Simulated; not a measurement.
Take InSb in the zinc blende structure (space group F-43m, No. 216; a = 6.5559 Å) as the base.

Structures relaxed with r2SCAN (plane waves to 500 eV, PAW, no spin-orbit coupling).

Base:

Simulated powder pattern, Cu Kα, λ = 1.54184 Å (kinematic, ideal powder, no thermal factors, no anomalous dispersion; the 14 strongest lines at most, above 2 %, up to 2θ = 90°):

```json
[
 {"2θ (°)": "23.50", "I/Imax (%)": "100", "hkl": "(111)"},
 {"2θ (°)": "38.85", "I/Imax (%)": "80", "hkl": "(220)"},
 {"2θ (°)": "45.91", "I/Imax (%)": "49", "hkl": "(311)"},
 {"2θ (°)": "56.12", "I/Imax (%)": "13", "hkl": "(400)"},
 {"2θ (°)": "61.67", "I/Imax (%)": "20", "hkl": "(331)"},
 {"2θ (°)": "70.35", "I/Imax (%)": "27", "hkl": "(422)"},
 {"2θ (°)": "75.33", "I/Imax (%)": "15", "hkl": "(511)"},
 {"2θ (°)": "83.39", "I/Imax (%)": "8.5", "hkl": "(440)"},
 {"2θ (°)": "88.16", "I/Imax (%)": "15", "hkl": "(531)"}
]
```

One thing is altered: an isotropic linear strain of +0.82 %, atoms relaxed at fixed cell.

Task: How do the reflections move or split?

Result: 
Simulated powder pattern, Cu Kα, λ = 1.54184 Å (kinematic, ideal powder, no thermal factors, no anomalous dispersion; the 14 strongest lines at most, above 2 %, up to 2θ = 90°):

| 2θ (°) | I/Imax (%) | hkl |
|---|---|---|
| 23.31 | 100 | (111) |
| 38.52 | 80 | (220) |
| 45.52 | 50 | (311) |
| 55.62 | 13 | (400) |
| 61.11 | 20 | (331) |
| 69.69 | 27 | (422) |
| 74.61 | 15 | (511) |
| 82.57 | 8.5 | (440) |
| 87.26 | 15 | (531) |

The indices refer to the base's conventional cell; one index is shown for lines that coincide.

Stability against distortions was not tested. The final runs are not spin-polarised.

The program is a quantum-chemistry and plane-wave code.
